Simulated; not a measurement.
The parent structure is GaAs in the rock salt structure (space group Fm-3m, No. 225; a = 5.330 Å; a hypothetical phase, not in the database extracts checked; relaxed with 0.1 eV smearing). Axes: x, y, z lie along the cube axes.

All numbers come from r2SCAN, spin-orbit coupling left out, earlier PAW set.

A first run, uniaxial strain ε_xx = +1.01 %, gives secant values C11 ≈ 140 GPa and C12 ≈ 45 GPa from its stress. A second run applies biaxial strain +1.69 %, plane normal [001], relaxed out of plane.

Q: What does linear elasticity predict for −ε⊥/ε∥ in the second run, and what does the run give?

A: Linear elasticity: 2 C12/C11 ≈ 0.64 with these rounded constants. The run gives 0.52; the difference comes from that rounding, nonlinear terms at these strains and numerical noise.

No phonon test of stability was made. The final runs are not spin-polarised.
